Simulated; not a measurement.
Stackings of close-packed InN layers, whether or not another structure of InN lies lower:

A. InN, stacking ACBABC
B. InN, stacking ACBC
C. InN, stacking AC

Computed with PBE (plane waves to 420 eV, PAW). Scalar-relativistic, without spin–orbit coupling; PBE gaps are too small against experiment.

### Question
Order them by energy over the cubic form, lowest first.

### Answer
C (-9.8 meV/atom), B (-4.8 meV/atom), A (-3.2 meV/atom)
